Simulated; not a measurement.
A thermal frame of Ag (fcc), cell Ag32, with the crystal as the starting point, held near 4 GPa [in the run: it stayed crystalline; mean temperature 326 K (target 300 K); density 10.14 g/cm³, volume +3 % from the start crystal's], from MD with PBE at 300 K. Calculation: PBE (plane waves, PAW).

plane-wave cutoff: 420 eV
k-points: 2x2x2 mesh shifted by half a step
Fermi-Dirac width: 0.086 eV
spin: not polarised; no spin-orbit coupling

A check of the k-sampling: on the last frame of the same run a denser mesh moved the PBE forces by 0.025 eV/Å rms, the static pressure by -1.18 GPa and the free energy by -32 meV/atom.

```xyz
32
Lattice="8.2685 0.0000 0.0000 0.0000 8.2685 0.0000 0.0000 0.0000 8.2685" Properties=species:S:1:pos:R:3:forces:R:3 pbc="T T T"
Ag   -0.2522   -0.0790    0.1531   0.349   0.254  -0.073
Ag   -0.1116    2.0914    2.1093   0.199  -0.054   0.134
Ag    2.1327    0.0687    2.2283  -0.639  -0.169  -0.394
Ag    2.0128    1.9699    0.0961   0.243   0.244   0.600
Ag   -0.0763    0.2251    4.1410  -0.052  -0.472   0.351
Ag    0.1691    2.1041    6.4377  -0.852  -0.127  -0.703
Ag    2.0016   -0.0590    6.4320  -0.314   0.156  -0.425
Ag    1.9508    2.1883    4.1237   0.157  -0.244   0.444
Ag   -0.0585    4.1142    0.1559   0.366   0.292  -0.007
Ag   -0.0394    6.2274    2.1142  -0.101  -0.032   0.315
Ag    2.1286    4.1378    2.1670  -0.481   0.026  -0.143
Ag    2.0499    6.1980    0.1363  -0.304  -0.238   0.053
Ag   -0.0948    4.1563    4.2269   0.004  -0.151   0.182
Ag   -0.1246    6.1300    6.4462   0.114   0.081  -0.182
Ag    2.1404    4.1103    6.3950  -0.344   0.172  -0.217
Ag    1.7039    6.3186    4.3339   0.606  -0.267  -0.140
Ag    4.0189   -0.1288    0.1114   0.582   0.286   0.221
Ag    4.1582    2.1466    2.0557  -0.172  -0.232   0.215
Ag    5.9964    0.0065    2.2286   0.159  -0.102   0.000
Ag    6.2660    2.1753    0.0824  -0.193  -0.532  -0.045
Ag    3.8769    0.0272    4.2620   0.491   0.085   0.280
Ag    4.2149    1.9800    6.5161  -0.523  -0.096  -0.510
Ag    6.1410   -0.1103    6.2142   0.154   0.321   0.405
Ag    6.0359    2.0041    4.3658   0.254   0.258  -0.281
Ag    4.1943    4.1342    0.0240  -0.576   0.020   0.449
Ag    4.0037    6.1305    2.2334   0.202   0.174   0.216
Ag    6.1561    4.1157    2.2479  -0.117   0.119   0.190
Ag    6.0741    6.0743    0.2105   0.217   0.536  -0.132
Ag    4.0402    4.0561    4.3393   0.046   0.191  -0.243
Ag    4.0624    6.2693    6.2590  -0.209  -0.305   0.030
Ag    6.0792    4.1846    6.2742   0.433  -0.200  -0.094
Ag    6.0747    6.1972    4.2907   0.300   0.007  -0.493
```

| Item | Result |
|---|---|
| free energy on this k-sampling (the code's own zero, frozen cores included) | -242895.5 eV |
| static pressure (no kinetic part) | 3.74 GPa |
| rms force component | 0.309 eV/Å |
| largest force | 1.11 eV/Å on atom 6 |
